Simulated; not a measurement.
Starting geometry of a relaxation of a model of amorphous C₉₆, as a machine-learned potential (CHGNet) and a short ab initio anneal left it, thermal displacements included (the thermostat lags, so the frame can be far hotter than the set 300 K). It is a model cell: composition and starting density were chosen by hand, and all elements were melted together.

```yaml
crystal:
  lattice:
    - [9.73399, 0.00000, 0.00000]
    - [0.00000, 9.73399, 0.00000]
    - [0.00000, 0.00000, 9.73399]
  atoms:
    - { symbol: C, position: [0.28871, 0.49877, 0.24490] }
    - { symbol: C, position: [0.74881, 0.25955, 0.41850] }
    - { symbol: C, position: [0.86693, 0.19535, 0.39720] }
    - { symbol: C, position: [0.73797, 0.38608, 0.11559] }
    - { symbol: C, position: [0.65227, 0.22854, 0.67816] }
    - { symbol: C, position: [0.56787, 0.34481, 0.17556] }
    - { symbol: C, position: [0.39910, 0.74730, 0.77109] }
    - { symbol: C, position: [0.39019, 0.24888, 0.59407] }
    - { symbol: C, position: [0.25875, 0.30146, 0.69015] }
    - { symbol: C, position: [0.36374, 0.25765, 0.29295] }
    - { symbol: C, position: [0.44619, 0.54091, 0.65605] }
    - { symbol: C, position: [0.54790, 0.45100, 0.62961] }
    - { symbol: C, position: [0.55446, 0.91144, 0.58909] }
    - { symbol: C, position: [0.93081, 0.00896, 0.54175] }
    - { symbol: C, position: [0.90490, 0.67156, 0.56782] }
    - { symbol: C, position: [0.16678, 0.59742, 0.04851] }
    - { symbol: C, position: [0.95006, 0.24956, 0.61048] }
    - { symbol: C, position: [0.71851, 0.10319, 0.07396] }
    - { symbol: C, position: [0.95534, 0.10380, 0.05502] }
    - { symbol: C, position: [0.94295, 0.78179, 0.48165] }
    - { symbol: C, position: [0.94503, 0.38780, 0.80927] }
    - { symbol: C, position: [0.29135, 0.14259, 0.38995] }
    - { symbol: C, position: [0.61639, 0.01668, 0.00122] }
    - { symbol: C, position: [0.72280, 0.09471, 0.22122] }
    - { symbol: C, position: [0.12410, 0.08434, 0.22109] }
    - { symbol: C, position: [0.48656, 0.69378, 0.65911] }
    - { symbol: C, position: [0.88860, 0.43058, 0.92906] }
    - { symbol: C, position: [0.93440, 0.51710, 0.15842] }
    - { symbol: C, position: [0.23760, 0.90643, 0.75006] }
    - { symbol: C, position: [0.94308, 0.23204, 0.77330] }
    - { symbol: C, position: [0.96166, 0.60792, 0.67882] }
    - { symbol: C, position: [0.97498, 0.07142, 0.20108] }
    - { symbol: C, position: [0.67164, 0.45512, 0.55853] }
    - { symbol: C, position: [0.41924, 0.54025, 0.26628] }
    - { symbol: C, position: [0.21019, 0.18277, 0.77365] }
    - { symbol: C, position: [0.95648, 0.45871, 0.68855] }
    - { symbol: C, position: [0.50479, 0.24930, 0.25460] }
    - { symbol: C, position: [0.26075, 0.92150, 0.49498] }
    - { symbol: C, position: [0.69806, 0.63396, 0.37216] }
    - { symbol: C, position: [0.17446, 0.56065, 0.19015] }
    - { symbol: C, position: [0.79268, 0.48318, 0.19177] }
    - { symbol: C, position: [0.03042, 0.90618, 0.55425] }
    - { symbol: C, position: [0.67809, 0.54983, 0.26541] }
    - { symbol: C, position: [0.30413, 0.06648, 0.81419] }
    - { symbol: C, position: [0.80408, 0.34106, 0.01240] }
    - { symbol: C, position: [0.47318, 0.06890, 0.77809] }
    - { symbol: C, position: [0.83038, 0.15453, 0.83095] }
    - { symbol: C, position: [0.44761, 0.69484, 0.29998] }
    - { symbol: C, position: [0.15802, 0.88183, 0.88100] }
    - { symbol: C, position: [0.59460, 0.06065, 0.87108] }
    - { symbol: C, position: [0.61757, 0.90781, 0.10733] }
    - { symbol: C, position: [0.81664, 0.85814, 0.44506] }
    - { symbol: C, position: [0.22315, 0.41585, 0.76191] }
    - { symbol: C, position: [0.70201, 0.89603, 0.22090] }
    - { symbol: C, position: [0.15701, 0.19678, 0.41209] }
    - { symbol: C, position: [0.18861, 0.99409, 0.98866] }
    - { symbol: C, position: [0.06692, 0.08766, 0.95118] }
    - { symbol: C, position: [0.06021, 0.76741, 0.86686] }
    - { symbol: C, position: [0.33960, 0.65329, 0.85166] }
    - { symbol: C, position: [0.55873, 0.47417, 0.24681] }
    - { symbol: C, position: [0.92880, 0.38134, 0.57173] }
    - { symbol: C, position: [0.64031, 0.01217, 0.52419] }
    - { symbol: C, position: [0.73542, 0.80405, 0.32430] }
    - { symbol: C, position: [0.83314, 0.16308, 0.99350] }
    - { symbol: C, position: [0.86028, 0.12428, 0.27231] }
    - { symbol: C, position: [0.05685, 0.66379, 0.78225] }
    - { symbol: C, position: [0.17704, 0.91037, 0.59745] }
    - { symbol: C, position: [0.79546, 0.97593, 0.49707] }
    - { symbol: C, position: [0.26028, 0.38092, 0.32168] }
    - { symbol: C, position: [0.94348, 0.54759, 0.01015] }
    - { symbol: C, position: [0.28793, 0.93104, 0.24013] }
    - { symbol: C, position: [0.05825, 0.64534, 0.95447] }
    - { symbol: C, position: [0.38975, 0.88528, 0.76381] }
    - { symbol: C, position: [0.04161, 0.52176, 0.25032] }
    - { symbol: C, position: [0.34802, 0.53302, 0.77291] }
    - { symbol: C, position: [0.98295, 0.15606, 0.50601] }
    - { symbol: C, position: [0.07081, 0.16094, 0.83434] }
    - { symbol: C, position: [0.27771, 0.97666, 0.37541] }
    - { symbol: C, position: [0.56128, 0.71422, 0.40740] }
    - { symbol: C, position: [0.70752, 0.13181, 0.77434] }
    - { symbol: C, position: [0.54320, 0.09761, 0.44893] }
    - { symbol: C, position: [0.78445, 0.56517, 0.49325] }
    - { symbol: C, position: [0.89910, 0.46381, 0.44847] }
    - { symbol: C, position: [0.21783, 0.00843, 0.12586] }
    - { symbol: C, position: [0.46370, 0.96941, 0.67180] }
    - { symbol: C, position: [0.40846, 0.13691, 0.50086] }
    - { symbol: C, position: [0.31405, 0.65873, 0.99449] }
    - { symbol: C, position: [0.72763, 0.31920, 0.56994] }
    - { symbol: C, position: [0.14207, 0.34194, 0.40871] }
    - { symbol: C, position: [0.37886, 0.77018, 0.06007] }
    - { symbol: C, position: [0.36384, 0.80972, 0.22924] }
    - { symbol: C, position: [0.02832, 0.46366, 0.38076] }
    - { symbol: C, position: [0.49982, 0.81970, 0.11927] }
    - { symbol: C, position: [0.62660, 0.16529, 0.31948] }
    - { symbol: C, position: [0.54462, 0.77593, 0.55413] }
    - { symbol: C, position: [0.53001, 0.29209, 0.65281] }
```

Computed with PBE-D3(BJ), scalar-relativistic without spin-orbit coupling (plane waves to 420 eV, PAW). Sampling: one k-point at (1/4, 1/4, 1/4); Fermi-Dirac width 0.05 eV; no spin polarisation. One k-point is coarse where levels lie close to the Fermi energy, as here: forces can move by some tenths of an eV/Å on a denser mesh. The cell may change its volume and shape.

Neighbours within C-C 1.82 Å count as bonded.

### Question
What does the relaxation do?

### Answer
The energy falls by 349 meV/atom in 45 steps, and the largest force component goes from 6.79 to 0.028 eV/Å. The run converged. The volume changes by -1.1 %, to 912.0 Å³ (the energy change holds a step of up to some meV/atom where a fresh plane-wave basis is taken at the new cell). Stress components of up to 0.1 GPa stay. Mean coordination at one set of cut-offs (metal atoms count anions alone where O, N, F or Cl are present): C 3.04 to 3.15. A later run seeded with moments kept them and lay lower, so this end isn't the lowest state found.

### Question
Which 12 atoms move most, and how (Å, apart from the cell's own change and a common shift)?

### Answer

| atom | dx | dy | dz |
|---|---|---|---|
| C24 | 0.35 | -0.76 | -0.28 |
| C93 | 0.06 | -0.16 | -0.78 |
| C8 | 0.16 | -0.50 | 0.57 |
| C38 | 0.03 | 0.67 | 0.10 |
| C94 | -0.34 | 0.30 | 0.51 |
| C78 | -0.31 | 0.41 | -0.27 |
| C53 | 0.53 | -0.22 | -0.11 |
| C66 | -0.32 | 0.13 | 0.43 |
| C20 | -0.17 | 0.17 | 0.47 |
| C72 | 0.00 | -0.53 | -0.01 |
| C55 | -0.26 | 0.33 | 0.21 |
| C61 | 0.29 | 0.29 | 0.20 |
